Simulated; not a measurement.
What Ir on a Re site, symmetric start (arrangement B) does to Re

Consider a 16-atom supercell of Re in the hcp (Mg type) structure (space group P6_3/mmc, No. 194; a = 2.7751 Å, c = 4.4830 Å) at its relaxed geometry.

Perturbation: one Re atom is replaced by Ir, atoms relaxed at fixed cell.

The values are results of PBE (PAW; 420 eV plane waves; without spin-orbit coupling), not measurements. Γ-centred 7×7×7 mesh, Fermi–Dirac width 0.05 eV.

The pressure falls by 1.4 GPa (0.1 GPa → -1.3 GPa) and the energy gained by relaxation comes out as 0.02 eV. The mean distance from the defect site to its nearest host atoms remains 2.76 Å.

Cost of the whole job for the changed cell (relaxation, final SCF and bands): about 24 core-minutes (a rough figure).

In so small a cell the defect repeats every few ångströms: this is an ordered compound, not a dilute defect. The defect started on the symmetric site and kept its symmetry, so it may sit on a saddle. The final runs are not spin-polarised. The defect cell is not spin-polarised.
